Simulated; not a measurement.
Starting geometry of a relaxation of a model of amorphous Ge12Sb12Te30N6, as a machine-learned potential (CHGNet) left it. It is a model cell: composition and starting density were chosen by hand, and all elements were melted together.

```xyz
60
Lattice="12.1491 0.0000 0.0000 0.0000 12.1491 0.0000 0.0000 0.0000 12.1491" Properties=species:S:1:pos:R:3 pbc="T T T"
Ge    10.0412     0.7476     5.7193
Ge    11.2219    11.4603     8.6891
Ge     2.3922     7.1377     9.5327
Ge     4.3981     0.5757     6.0397
Ge     9.7412     4.0411     4.9286
Ge     8.4851     8.8705     4.4775
Ge     4.9718     1.9236     0.0032
Ge    10.3744     2.5966     7.9750
Ge     3.7301     8.3412     6.0124
Ge     5.2296    11.2234    10.3807
Ge     2.4114     3.5637    11.8579
Ge     8.4855     0.4185     8.7072
Sb     6.3038     5.3332     2.2801
Sb     2.4727    12.0146     0.2546
Sb     6.9394     3.6404     8.2014
Sb    11.8749     7.1173     2.2069
Sb     8.5690     3.1750    11.1931
Sb     2.4449     3.3599     8.2177
Sb     8.9383     9.3105    10.2475
Sb    10.9925     5.7979     9.0649
Sb     0.9075    10.6699     4.0006
Sb     6.1300    11.0624     1.5226
Sb    10.1038    12.0770    12.1416
Sb     2.4968     2.5952     2.8961
Te     5.7536     3.0914     5.5384
Te    11.2589     8.4190     4.8037
Te     1.8045    10.2236     6.6975
Te     6.1760     2.1208     2.5608
Te    11.0354     9.3920     0.3863
Te    11.7400     8.5307     8.8497
Te     1.3184     0.9586     9.7390
Te     2.2351     5.9195     6.8605
Te     5.2947     9.6322     7.8521
Te     8.8571     6.9621     2.4601
Te     4.7837     1.5560     8.8823
Te     8.8160     5.7914     7.0463
Te     0.7653     6.0161    11.4894
Te     7.1193     0.3892     5.9356
Te     8.7351     3.3033     2.1235
Te     3.3904     5.3418     2.8382
Te     0.1562     4.4783     3.4768
Te     8.1163     9.0533     7.4428
Te     4.0688    11.1770     3.6239
Te     0.1469     0.6985     2.1198
Te     4.9551     4.8934    11.7031
Te     8.7450     6.0895    10.8434
Te     1.8362     1.9998     5.7876
Te     4.8795     5.7903     8.9171
Te     2.4342     9.0556     2.1424
Te     8.8969    11.0057     2.6224
Te     5.8696     7.4832     4.3757
Te     6.4185     8.8551    11.8461
Te     2.8701     9.5140    10.7365
Te    11.3816     2.5961    11.4121
N      9.7046    11.4931     9.9488
N      4.7490    12.0849    12.0862
N      8.6093     2.4041     9.0398
N      9.8972     2.6028     6.0949
N     10.2259     0.5913     7.6571
N      3.0801     2.0438     0.6674
```

These are PBE-D3(BJ), scalar-relativistic without spin-orbit coupling, PAW (unnamed code default set, large-core Te) (plane waves to 420 eV) values and carry that method's errors. Sampling: one k-point at (1/4, 1/4, 1/4); Fermi-Dirac width 0.05 eV; no spin polarisation. The cell may change its volume and shape.

Neighbours within Ge-Ge 2.81 Å, Ge-Sb 3.03 Å, Ge-Te 3.02 Å, Ge-N 2.54 Å, Sb-Sb 3.25 Å, Sb-Te 3.24 Å, Sb-N 2.58 Å, Te-Te 3.23 Å, Te-N 2.51 Å, N-N 1.70 Å count as bonded.

What does the relaxation do?

The energy falls by 134 meV/atom in 36 steps, and the largest force component goes from 0.99 to 0.019 eV/Å. Self-consistency was reached. The volume changes by -5.1 %, to 1701.2 Å³ (the energy change holds a step of up to some meV/atom where a fresh plane-wave basis is taken at the new cell). Stress components of up to 0.0 GPa stay. Mean coordination at one set of cut-offs (metal atoms count anions alone where O, N, F or Cl are present): Ge 3.67 to 3.33, Sb 4.67 to 3.67, Te 3.03 to 2.57, N 3.83 to 3.83.

Which 6 atoms move most, and how (Å, apart from the cell's own change and a common shift; atoms numbered from 1 in the order listed)?


```csv
atom,dx,dy,dz
Te45,-0.96,0.62,1.14
Te33,0.09,-1.54,-0.37
Ge4,-1.05,-0.26,0.70
Te51,0.37,0.63,-1.04
Te39,1.21,-0.01,0.17
Te48,-0.16,-0.04,1.16
```
